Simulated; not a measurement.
We consider SbTeI (C2/m, No. 12; structure not from a measured cell), described by PBEsol (PAW).

Numerical settings: plane-wave cutoff 520 eV, 10×10×6 k mesh (along the axes of the cell as run), Fermi–Dirac smearing 0.01 eV, scalar-relativistic PAW data made under PBE.

Cell (relaxed with PBEsol):

```xyz
6
Lattice="6.8823 -2.1030 0.0850 6.8823 2.1030 0.0850 -5.8494 0.0000 7.0530" Properties=species:S:1:pos:R:3 pbc="T T T"
Sb    -2.5643     0.0000     5.3118
Sb    10.4795     0.0000     1.9112
Te     1.8403     0.0000     0.7115
Te     6.0748     0.0000     6.5116
I      2.0705     0.0000     4.5415
I      5.8447     0.0000     2.6815
```

Estimate the band gap, smallest direct gap on the k points sampled and Γ–Γ gap that the calculation returns.


- band gap: 0.66 eV
- smallest direct gap on the k points sampled: 1.03 eV
- Γ–Γ gap: 1.83 eV

Note: this cell isn't known to be the ambient phase, and symmetry holds it in the calculation.

Spin–orbit coupling is not included; with these elements it can move the gap by several tenths of an eV or more.

The program is a first-principles code.
